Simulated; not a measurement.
MgTe (P6_3mc), r2SCAN with spin-orbit coupling, rigid bands: N_v = 5.69e19 cm⁻³ at 300 K and a hole conductivity mass of 1.28 mₑ along y (a = (4.58, 0.00, 0.00) Å; b = (-2.29, 3.96, 0.00) Å; c = (0.00, 0.00, 7.46) Å).

Question: For 1e16 holes per cm³ at 300 K, place the Fermi level, estimate the Seebeck coefficient of a parabolic band with constant τ, and give mobility and conductivity for τ = 10 fs.

Answer: The level lies k_BT ln(N_v/p) = 0.224 eV above the valence-band maximum. S ≈ +(k_B/e)[ln(N_v/p) + 5/2] = 961 μV/K, against 955 μV/K from the full bands (mean over directions). μ = eτ/m = 13.7 cm²/(V·s) and σ = peμ = 0.0220 S/cm. τ is assumed, not computed.

Band transport and this doping are assumed; polarons and phonon drag are left out.
